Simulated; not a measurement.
Starting structure for the (10-10) surface of wurtzite CdSe in its 1x1 cell (cut with top plane Cd + Se, bottom plane Cd + Se), outermost plane spacing 1.27 Å in the ideal cut.

```yaml
crystal:
  lattice:
    - [4.38283, 0.00000, 0.00000]
    - [0.00000, 7.15461, 0.00000]
    - [0.00000, 0.00000, 29.00000]
  atoms:
    - { symbol: Cd, position: [0.50000, 0.00012, 0.28186] }
    - { symbol: Se, position: [0.50000, 0.37588, 0.28186] }
    - { symbol: Cd, position: [0.00000, 0.50012, 0.32549] }
    - { symbol: Se, position: [0.00000, 0.87588, 0.32549] }
    - { symbol: Cd, position: [0.00000, 0.00012, 0.41274] }
    - { symbol: Se, position: [0.00000, 0.37588, 0.41274] }
    - { symbol: Cd, position: [0.50000, 0.50012, 0.45637] }
    - { symbol: Se, position: [0.50000, 0.87588, 0.45637] }
    - { symbol: Cd, position: [0.50000, 0.00012, 0.54363] }
    - { symbol: Se, position: [0.50000, 0.37588, 0.54363] }
    - { symbol: Cd, position: [0.00000, 0.50012, 0.58726] }
    - { symbol: Se, position: [0.00000, 0.87588, 0.58726] }
    - { symbol: Cd, position: [0.00000, 0.00012, 0.67451] }
    - { symbol: Se, position: [0.00000, 0.37588, 0.67451] }
    - { symbol: Cd, position: [0.50000, 0.50012, 0.71814] }
    - { symbol: Se, position: [0.50000, 0.87588, 0.71814] }
```

Level of theory: PBE (plane waves to 420 eV, PAW).

Set-up: 16 atoms, Cd8Se8, 12.7 Å thick at the start; mesh 6x4x1; 0.025 eV smearing; dipole correction on; all atoms relaxed; symmetry of the start imposed; no spin, no spin-orbit, no U.

**Question.** Which atoms move most when this structure relaxes, how far, and what energy is gained?

**Answer.** the energy falls by 0.95 eV. Moves over a fifth of the largest (Å, atoms counted from 1):

```tsv
atom	Δx	Δy	Δz
Cd1	0.00	0.37	0.63
Cd15	0.00	0.37	-0.63
Se2	0.00	0.09	-0.23
Se16	0.00	0.09	0.23
Cd3	0.00	-0.13	-0.15
Cd13	0.00	-0.13	0.15
```

Path of the relaxation:

| step | E − E_final (eV) |
|---|---|
| 1 | 0.946 |
| 2 | 0.411 |
| 3 | 0.145 |
| 4 | 0.027 |
| 5 | 0.003 |
| 6 | 0.000 |
| 7 | 0.000 |
